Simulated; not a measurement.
Consider PbTe in the rock salt structure (space group Fm-3m, No. 225; a = 6.442 Å).

One thing is altered: hydrostatic tension (pressure −1 GPa).

Levels (PAW): PBEsol (420 eV, spin-orbit coupling left out); r2SCAN (500 eV, without spin-orbit coupling); HSE06 (420 eV, spin-orbit coupling left out).

One geometry, relaxed with PBEsol, under each level:

Notes on the quantities. electron mass: principal values; hole mass: principal values.

| level | band gap | lowest conduction level above the VBM at special points | electron mass | hole mass | pressure |
|---|---|---|---|---|---|
| PBEsol | 0.70 eV | L 0.70 eV; W 1.66 eV; X 3.28 eV; U 3.53 eV | 0.099, 0.099, 0.27 mₑ (at L) | 0.080, 0.080, 0.41 mₑ (at L) | -1.01 GPa |
| r2SCAN | [?] | [?] | [?] | [?] | [?] |
| HSE06 | 1.15 eV | L 1.15 eV; W 2.12 eV; X 3.76 eV; Γ 4.72 eV | – | – | – |

**Question.** Give the withheld r2SCAN results.

**Answer.** 
- r2SCAN, band gap: 1.05 eV
- r2SCAN, lowest conduction level above the VBM at special points: L 1.05 eV; W 1.90 eV; X 3.65 eV; U 3.85 eV
- r2SCAN, electron mass: 0.12, 0.12, 0.33 mₑ (at L)
- r2SCAN, hole mass: 0.082, 0.082, 0.54 mₑ (at L)
- r2SCAN, pressure: 0.83 GPa

Single points use the geometry relaxed with PBEsol. Their cutoffs differ, which shifts pressures a little. HSE06 gaps are upper bounds (no full band path). Spin-orbit coupling, missing from the scalar runs, can matter with Pb and Te. Load acts through the strain it causes; cell and atoms are relaxed under it. Masses are band curvatures over ±0.01 Å⁻¹ around the edge. Stability against distortions was not tested.
